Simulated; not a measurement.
Relaxation of the outer planes of the (310) surface of tetragonal indium in its 1x1 cell, outermost plane spacing 1.05 Å in the ideal cut.

Computed with PBE (plane waves to 420 eV, PAW).

Set-up: 11 atoms, 10.5 Å thick at the start; mesh 9x7x1; 0.1 eV smearing; dipole correction on; all atoms relaxed; held to the part of the start's symmetry that mesh and held atoms allow; no spin, no spin-orbit, no U. Spacings deeper in the slab also change strongly, so the values belong to this thin slab and may differ for a thicker one.

| plane | atoms | bulk spacing to the next (Å) | relaxed spacing (Å) | change (%) | rumpling (Å) |
|---|---|---|---|---|---|
| 1 | In | 1.053 | … | … | 0.00 |
| 2 | In | 1.053 | 1.221 | 16.0 | 0.00 |

Q: Fill in the missing entries.

A: 
- 1, relaxed spacing (Å): 0.479
- 1, change (%): -54.5
